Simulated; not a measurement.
Band-edge transport in semiconductors and insulators: CsSnI3 (Pm-3m) under several functionals (unnamed code without spin-orbit coupling). The PBE cell:

Space group Pm-3m (No. 221); a = 6.3035 Å, b = 6.3035 Å, c = 6.3035 Å, α = 90.00°, β = 90.00°, γ = 90.00°

```tsv
atom	site	symmetry	x	y	z
Cs	1b	m-3m	0.5000	0.5000	0.5000
Sn	1a	m-3m	0.0000	0.0000	0.0000
I	3d	4/mm.m	0.0000	0.0000	0.5000
```

```tsv
Functional	cell relaxed with	volume (Å³/atom)	band gap	electron conductivity mass	Seebeck coefficient, n-type 1e19 cm⁻³
PBE	PBE	50.09	0.51 eV	0.21 mₑ	-257 μV/K
r2SCAN	PBEsol	46.18	(withheld)	(withheld)	(withheld)
```

Problem. Given the cheaper levels, estimate the r2SCAN row.

Solution. 
- r2SCAN, band gap: 0.25 eV
- r2SCAN, electron conductivity mass: 0.20 mₑ
- r2SCAN, Seebeck coefficient, n-type 1e19 cm⁻³: -251 μV/K

For the band gap, PBE gives 0.51 eV and r2SCAN 0.25 eV: PBE lies 103 % above. This is not the functional's effect alone: the r2SCAN row uses the smaller PBEsol cell, and compressing a cubic tin halide perovskite narrows its gap.

Masses are for dilute carriers at 300 K, harmonic means over directions unless an axis is named. Seebeck coefficients are for the stated density at 300 K, with one relaxation time for all states and whether or not that doping can be reached. Spin-orbit coupling is left out; without it the gap and masses of crystals with these elements can be far off.

CsSnI3 (Pm-3m): a high-temperature phase held by its symmetry.
